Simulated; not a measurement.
**By hand: formation energy of LiC12 (Cmmm) from the elements**

Consider the formation energy of LiC12 (Cmmm) from the elements. Reaction: Li (bcc) + 12 C (graphite) → LiC12 (Cmmm). A negative value means that the right-hand side lies lower. The value is per atom of the solid.

LiC12 (Cmmm), 13 atoms in the primitive cell; this is a hypothetical structure built by hand, with Li in rows 2.480 Å apart along a. It isn't the known hexagonal LiC12, in which the Li atoms lie further apart, so the value below doesn't tell whether that compound is stable. Conventional cell: a = 2.480 Å, b = 12.865 Å, c = 6.892 Å, α = 90.00°, β = 90.00°, γ = 90.00°.

Method: PAW, neutral cells at 0 K with nuclei at rest, on structures from PBE+D3(BJ). The program runs with its default PAW set. Other levels take these structures. The lattices are those relaxed with PBE+D3(BJ), so at other levels the solids can be strained. A dispersion term (D3(BJ), or D4 for r2SCAN) was computed beside these levels and is taken off wherever the name lacks it.

Total energies of the cells in eV, at zero smearing width. They compare only within one column; the weights balance every element.

```
cell          atoms  weight       r2SCAN
------------  -----  ------  -----------
LiC12 (Cmmm)     13      +1  -3225.06932
Li (bcc)          1      −1   -205.11710
C (graphite)      4      −3  -1006.66207
```

r2SCAN: (-3225.06932) − (-205.11710) − 3 × (-1006.66207) = 0.034 eV; dividing by 13 atoms gives 0.0026 eV/atom.

What follows from the r2SCAN value: A formula unit of LiC12 has 13 atoms, so it forms with 0.0026 × 13 = 0.034 eV, or 3.3 kJ/mol at 96.485 kJ/mol per eV.
